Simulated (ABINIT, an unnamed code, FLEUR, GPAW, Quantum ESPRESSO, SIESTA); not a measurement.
**Co3Sn2S2 (R-3m, 7 atoms in the cell) computed with different codes at matched settings**

Self-consistent single point.

```
Co3(SnS)2
1.0
    2.68118     1.54798     4.33916
   -2.68118     1.54798     4.33916
    0.00000    -3.09596     4.33916
Co Sn S
3 2 2
Direct
  0.50000   0.00000   0.00000
  0.00000   0.50000   0.00000
  0.00000   0.00000   0.50000
  0.50000   0.50000   0.50000
  0.00000   0.00000   0.00000
  0.71954   0.71954   0.71954
  0.28046   0.28046   0.28046
```
Moments meant for the start (each program seeds them in its own way; μB, in the order of the atoms Co Co Co Sn Sn S S): 3.0 3.0 3.0 0.0 0.0 0.0 0.0.

All programs got the same cell, k-point mesh and kind of occupations, and the same starting moments (in the unnamed code's words: kpoints.mp_grid.grid = 4 4 4; magnetization.spin_polarized = true; scf.occupations.method = fermi_dirac; scf.occupations.width = 0.136 eV); potentials, basis and cutoffs are each program's usual ones.

| code | model | pressure (GPa) | largest force (eV/Å) | k-points | cutoff |
|---|---|---|---|---|---|
| unnamed code | LDA (PW92), PAW files made with PBE | -7.07 | 0.311 | 13 | default |
| ABINIT | LDA (PW92), norm-conserving pseudopotentials (PseudoDojo nc-sr-04 LDA standard) | -6.96 | 0.345 | 13 | 48 Ha |
| Quantum ESPRESSO | LDA (PZ), PSlibrary PAW (LDA) pseudopotentials | -7.41 | 0.239 | 13 | 55 Ry |
| FLEUR | LDA (Vosko-Wilk-Nusair), all-electron FLAPW (FLEUR), scalar-relativistic valence | – | 0.229 | 13 | Kmax 4.2 1/bohr |
| GPAW | LDA (Perdew-Wang 92), GPAW PAW datasets LDA (gpaw-data 1.0.1) | -6.87 | 0.181 | 13 | 800 eV |
| SIESTA | LDA PW92, numerical atomic orbitals DZP, PseudoDojo LDA standard norm-conserving potentials (rewritten from UPF to PSML) | -7.16 | 0.072 | 44 | grid 300 Ry |

A dash marks a value that a program does not give, or that is left out as unsure.

The spread over the programs that give each value: pressure within 0.54 GPa; largest force within 0.273 eV/Å.

The starting cell comes from a database of computed structures (which also holds hypothetical and non-ambient phases and stackings), without a prior relaxation at this level. On the unnamed code's run: The starting moments vanished: the run ended non-magnetic, which need not be the lowest state. The program warned that a starting moment was not kept. In the base run, with a pressure of about -7 GPa the cell is away from its equilibrium volume at this level.

Task: Why do the programs differ, and what cannot be compared?

Result: Differences of this kind can come from the potentials, where these differ, and from what each basis and cutoff leave unconverged. The valence holds different numbers of electrons (unnamed code 91, ABINIT 91, Quantum ESPRESSO 67, FLEUR 85, GPAW 67, SIESTA 91). The zero of total energies and Fermi levels follows the potentials and each program's conventions, so they are not compared here. SIESTA uses small atom-centred bases, whose incompleteness enters pressures, forces and empty levels differently from a plane-wave cutoff. FLEUR treats all electrons, but the usual bases taken here (sphere radii, linearisation, local orbitals, empty states) were not tested for convergence, so the values are no reference for the others. The unnamed code's pressure is given at a fixed set of plane waves, as the other plane-wave codes print theirs; with its correction for the finite basis it is -7.01 GPa. The same LDA comes in different parametrisations, which differ slightly. The programs reduce the same mesh by symmetry to different extents, which changes the work and not the result. In the force vectors, GPAW (by 0.094) and SIESTA (by 0.203) lie more than 0.08 eV/Å from the median of the plane-wave programs.

Keys are those of the unnamed code.
